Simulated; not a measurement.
A self-consistent single point of InAgSe2 (I-42d, 8 atoms in the cell) with the unnamed code

Method of the run: PBE, PAW files (plane waves; the unnamed code).

The input file:

Unnamed-code input:
```yaml
# InAgSe2
crystal:
  lattice:
    - [-3.021842, 3.021842, 5.873166]
    - [3.021842, -3.021842, 5.873166]
    - [3.021842, 3.021842, -5.873166]
  atoms:
    - { symbol: In, position: [0.250000, 0.750000, 0.500000] }
    - { symbol: In, position: [0.500000, 0.500000, 0.000000] }
    - { symbol: Ag, position: [0.000000, 0.000000, 0.000000] }
    - { symbol: Ag, position: [0.750000, 0.250000, 0.500000] }
    - { symbol: Se, position: [0.618850, 0.625000, 0.493850] }
    - { symbol: Se, position: [0.375000, 0.868850, 0.993850] }
    - { symbol: Se, position: [0.131150, 0.125000, 0.506150] }
    - { symbol: Se, position: [0.875000, 0.381150, 0.006150] }
kpoints:
  mp_grid: { grid: [4, 4, 4] }
hamiltonian:
  xc: pbe
  pseudopotentials: { paw: { folder: ./paw }, kind: paw }
scf:
  occupations: { method: methfessel_paxton, width: 0.136 }
output:
  forces: true
  eigenvalues: true
  stress: true
```

The program printed (abridged):

```
WARN basis.ecutwfc = 420 eV, the default
WARN dft: RAYON_NUM_THREADS=1 ignored (pool sized by the plan → 1); use --threads N
Pseudopotentials: kind: paw
Pseudopotential: In, paw, valence charge 13
Pseudopotential: Ag, paw, valence charge 19
Pseudopotential: Se, paw, valence charge 16
Crystal: 8 atoms, lattice volume = 214.524 Å³
Basis set: ecut = 420 eV, 4219 PW (Γ), exchange–correlation on 100×100×100 points (8 copies of the dense FFT grid, shifted against one another)
Bands: 77, of which v1, the nominal top of the filled ones, is band 64 counted from 1 (63 counted from 0)
Symmetry: 8 space group operations
Space group: I-42d (ITA 122), of the structure as read, at distance tolerance 6.0e-5 Å
k-points: 13 of 64 (time reversal used)
Initial density: superposition of atomic densities (chi_scale 0.1, normalization cell, long waves kept (reshape's long-wave potential 0.00 eV rms))
Initial wavefunctions: pseudopotential atomic-orbital guess
Eigensolver: davidson
Functional: x = pbe(κ = 0.804, μ = 0.2195149727645171), c = pbe(β = 0.06672455060314922)
SCF iter   1: F=—  HF=-48257.420118 eV  |F-HF|=—  |Δ(HF+E_count)|=         —  Δρ=3.64e-2  dr2=2.57e0  ethr=3.10e-3  ⟨swp⟩=6.2  Hψ=3454  notcnv=0  defer=1
all-band conjugate gradients solve this SCF's bands
preconditioner: auto → Kerker (q_TF=auto, 2.503 Å⁻¹)
SCF iter   2: F=—  HF=-48256.786361 eV  |F-HF|=—  |Δ(HF+E_count)|=   6.34e-1  S|Δr|=    0.00e0  Δρ=1.91e-2  dr2=6.93e-1  ethr=2.01e-3  ⟨swp⟩=2.6  Hψ=1482  notcnv=0  defer=87
preconditioner: auto → Resta (q_TF=auto, 2.503 Å⁻¹)
SCF iter   3: F=—  HF=-48256.579793 eV  |F-HF|=—  |Δ(HF+E_count)|=   2.07e-1  S|Δr|=    0.00e0  Δρ=6.04e-3  dr2=9.59e-2  ethr=5.41e-4  ⟨swp⟩=3.0  Hψ=1802  notcnv=0  defer=87
SCF iter   4: F=—  HF=-48256.563159 eV  |F-HF|=—  |Δ(HF+E_count)|=   1.66e-2  S|Δr|=    0.00e0  Δρ=1.62e-3  dr2=8.74e-3  ethr=7.49e-5  ⟨swp⟩=3.0  Hψ=1828  notcnv=0  defer=87
SCF iter   5: F=—  HF=-48256.568206 eV  |F-HF|=—  |Δ(HF+E_count)|=   5.05e-3  S|Δr|=    0.00e0  Δρ=6.76e-4  dr2=1.40e-3  ethr=6.83e-6  ⟨swp⟩=2.0  Hψ=1607  notcnv=0  defer=87
SCF iter   6: F=—  HF=-48256.569024 eV  |F-HF|=—  |Δ(HF+E_count)|=   8.18e-4  S|Δr|=    0.00e0  Δρ=2.18e-4  dr2=1.24e-4  ethr=1.09e-6  ⟨swp⟩=2.9  Hψ=1629  notcnv=0  defer=87
SCF iter   7: F=—  HF=-48256.569253 eV  |F-HF|=—  |Δ(HF+E_count)|=   2.30e-4  S|Δr|=    0.00e0  Δρ=7.34e-5  dr2=1.23e-5  ethr=9.71e-8  ⟨swp⟩=2.0  Hψ=1721  notcnv=0  defer=87
SCF iter   8: F=—  HF=-48256.569259 eV  |F-HF|=—  |Δ(HF+E_count)|=   6.11e-6  S|Δr|=    0.00e0  Δρ=2.23e-5  dr2=8.67e-7  ethr=9.62e-9  ⟨swp⟩=2.0  Hψ=1650  notcnv=0  defer=87
SCF iter   9: F=-48256.569262 eV  HF=-48256.569262 eV  |F-HF|=8.60e-8  |Δ(HF+E_count)|=   2.90e-6  S|Δr|=    0.00e0  Δρ=4.30e-6  dr2=4.19e-8  ethr=7.81e-11  ⟨swp⟩=9.4  Hψ=5576  notcnv=0
SCF 1 converged in 9 iterations: F = -48256.569262 eV  dr2 = 4.19e-8
SCF converged after 9 iterations
Stability not checked (fill_not_monotonic)
Free energy (F): -48256.569262 eV
Harris-Foulkes:  -48256.569262 eV  (|F-HF|=8.60e-8)
Internal energy: -48256.570346 eV  (E = F + TS)
E sigma→0 (E₀):  -48256.569533 eV
Entropy (-TS):   0.001084 eV (0.136 meV/atom)
Fermi energy:    7.879728 eV
Step filling:    the computed levels leave a gap of 0.0617 eV = 0.5 smearing widths
--- Per-component energies (eV) ---
  E_band       = -2436.727639
  E_kinetic    = 1820.721845
  E_local      = -20075.038027  (includes V_loc(G=0)·N_el)
  E_nonlocal   = -696.176876
  E_hartree    = 9885.247578
  E_xc         = -943.749284
  E_vxc        = -942.126054  (∫ρ·V_xc dr)
  E_paw        = -24854.992502  (= ΣΔE_a)
  E_vpaw       = -2314.590653  (= ΣTr[D̂ρ^β])
  E_aug_tail   = -0.000455  (compensation charges beyond the density's cutoff)
  E_ewald      = -13392.582625
  E_smearing   = 0.001084  (= −TS)
  E_closure    = 0.000000  (closes the sum)
  Σ components = -48256.569262   (vs F -48256.569262, Δ=0.00e0)
--- Forces (eV/Å), atoms counted from 1 ---
  atom   1  In     0.00000000     0.00000000     0.00000000
  atom   2  In     0.00000000     0.00000000     0.00000000
  atom   3  Ag    -0.00000000    -0.00000000     0.00000000
  atom   4  Ag    -0.00000000    -0.00000000     0.00000000
  atom   5  Se     0.00000000     0.28698905     0.00000000
  atom   6  Se     0.28698905    -0.00000000    -0.00000000
  atom   7  Se     0.00000000    -0.28698905    -0.00000000
  atom   8  Se    -0.28698905    -0.00000000     0.00000000
  max |Σ_I F_I| component: 5.55e-17 eV/Å
--- Stress (GPa, compression-positive) ---
        4.436354      -0.000000      -0.000000
       -0.000000       4.436354       0.000000
       -0.000000       0.000000       4.288752
  P = ⅓ Tr σ = 4.3872 GPa (43.872 kbar)
  The stress holds the Pulay correction. Without it, at fixed plane waves, as pw.x and ABINIT print it: P = 4.3544 GPa
--- Band table (eV; the first three rows and the last of 13) ---
  k-point 0: bands = ["-82.9141", "-82.9141", "-46.4267", "-46.4263", "-46.4114", "-46.4114", "-46.4112", "-46.4112", "-39.5871", "-39.5871", "-39.5871", "-39.5871", "-39.5858", "-39.5857", "-39.5857", "-39.5857", "-39.5326", "-39.5325", "-39.5325", [...]
  k-point 1: bands = ["-82.9141", "-82.9141", "-46.4266", "-46.4263", "-46.4113", "-46.4113", "-46.4112", "-46.4112", "-39.5871", "-39.5871", "-39.5871", "-39.5871", "-39.5858", "-39.5857", "-39.5857", "-39.5857", "-39.5325", "-39.5325", "-39.5325", [...]
  k-point 2: bands = ["-82.9141", "-82.9141", "-46.4265", "-46.4265", "-46.4113", "-46.4113", "-46.4113", "-46.4113", "-39.5871", "-39.5871", "-39.5871", "-39.5871", "-39.5857", "-39.5857", "-39.5857", "-39.5857", "-39.5325", "-39.5325", "-39.5325", [...]
  k-point 12: bands = ["-82.9141", "-82.9141", "-46.4265", "-46.4265", "-46.4114", "-46.4114", "-46.4111", "-46.4111", "-39.5871", "-39.5871", "-39.5871", "-39.5871", "-39.5858", "-39.5858", "-39.5857", "-39.5857", "-39.5325", "-39.5325", [...]
```

The run converged in 9 iterations.

The starting cell comes from a database of computed structures (which also holds hypothetical and non-ambient phases and stackings), without a prior relaxation at this level. Its lattice was rescaled by a random factor within 2.5 % of one. With a pressure of about 4 GPa the cell is away from its equilibrium volume at this level. The unnamed code's pressure includes its estimate of the finite-basis (Pulay) stress. A gap is left out here, as mesh or smearing make it unsure.
